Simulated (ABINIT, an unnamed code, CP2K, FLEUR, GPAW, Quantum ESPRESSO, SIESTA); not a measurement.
**InOF₂ (C2, 4 atoms in the cell) computed with different codes at matched settings**

Self-consistent single point, at a second geometry (lattice scaled by 0.98). First geometry:

```
CELL_PARAMETERS angstrom
      3.19973    -2.64033     0.00000
      3.19973     2.64033     0.00000
     -0.56157     0.00000     3.97874
ATOMIC_POSITIONS crystal
  In 0.99417 0.00583 0.00000
  O  0.14724 0.85276 0.50000
  F  0.49040 0.12282 0.12423
  F  0.87718 0.50960 0.87577
```

Shared settings, as the unnamed code writes them: kpoints.mp_grid.grid = 4 4 4; scf.occupations.method = fermi_dirac; scf.occupations.width = 0.02 eV. Potentials and cutoffs stand in the table. All runs are without spin polarisation, although the cell holds an odd number of electrons: a magnetic state was not tried and may lie lower, with other forces and pressures.

| code | model | ΔF from the first geometry (meV/atom) | pressure (GPa) | largest force (eV/Å) | cutoff |
|---|---|---|---|---|---|
| Quantum ESPRESSO | PBEsol, GBRV 1.5 ultrasoft (PBESOL) pseudopotentials | -36.5 | -4.47 | 0.510 | 40 Ry |
| GPAW | PBEsol, GPAW PAW datasets PBEsol (made by gpaw-setup) | -34.9 | – | 0.486 | 900 eV |
| CP2K | PBEsol, GPW, DZVP-MOLOPT-SR-GTH basis, GTH-PBE potentials (GTH_POTENTIALS) | -21.6 | -1.00 | – | grid 550 Ry |
| FLEUR | PBEsol, all-electron FLAPW (FLEUR), scalar-relativistic valence | -33.6 | – | 0.500 | Kmax 4.5 1/bohr |
| ABINIT | PBEsol, norm-conserving pseudopotentials (PseudoDojo nc-sr-04 PBEsol standard) | -31.0 | -2.73 | 0.440 | 42 Ha |
| unnamed code | PBEsol, PAW files made with PBE | -32.9 | -3.41 | 0.458 | default |
| SIESTA | GGA PBEsol, numerical atomic orbitals TZP, PseudoDojo PBEsol standard norm-conserving potentials (rewritten from UPF to PSML) | -38.4 | -3.87 | 0.352 | grid 300 Ry |

For Quantum ESPRESSO (by 0.7 GPa) the energy change implies a higher mean pressure, against the two pressures, than for the other programs: a sign of finite-basis (Pulay) stress.

Size of the force on each atom (eV/Å): Sizes of forces hide their directions.

```json
[
 {"code": "Quantum ESPRESSO", "In1": "0.372", "O2": "0.510", "F3": "0.103", "F4": "0.103"},
 {"code": "GPAW", "In1": "0.378", "O2": "0.486", "F3": "0.082", "F4": "0.082"},
 {"code": "FLEUR", "In1": "0.371", "O2": "0.500", "F3": "0.132", "F4": "0.132"},
 {"code": "ABINIT", "In1": "0.382", "O2": "0.440", "F3": "0.050", "F4": "0.050"},
 {"code": "unnamed code", "In1": "0.376", "O2": "0.458", "F3": "0.063", "F4": "0.063"},
 {"code": "SIESTA", "In1": "0.338", "O2": "0.352", "F3": "0.056", "F4": "0.056"}
]
```

A dash marks a value that a program does not give, or that is left out as unsure.

The spread over the programs that give each value: ΔF from the first geometry within 16.8 meV/atom; pressure within 3.47 GPa; largest force within 0.158 eV/Å.

CP2K and SIESTA use small atom-centred bases, whose incompleteness enters pressures, forces and empty levels differently from a plane-wave cutoff. FLEUR treats all electrons, but the usual bases taken here (sphere radii, linearisation, local orbitals, empty states) were not tested for convergence, so the values are no reference for the others. The unnamed code's pressure is given at a fixed set of plane waves, as the other plane-wave codes print theirs; with its correction for the finite basis it is -3.05 GPa (the shift of 0.36 GPa shows how far the cutoff is from converged). The pressure of GPAW is left out: its cutoff lies under the one at which its stress was checked. In the pressure, Quantum ESPRESSO (by 1.06) and CP2K (by 2.41) lie more than 1 GPa from the median of the plane-wave programs. In the force vectors, SIESTA (by 0.120) lies more than 0.08 eV/Å from the median of the plane-wave programs.

The shared mesh is coarse (it stands for a supercell whose shortest vector is 16 Å), so the values are not converged in it.

The starting cell comes from a database of computed structures (which also holds hypothetical and non-ambient phases and stackings), without a prior relaxation at this level. Its lattice was rescaled by a random factor within 2.5 % of one. For this run, on top of that: lattice scaled by 0.98.

Keys are those of the unnamed code.
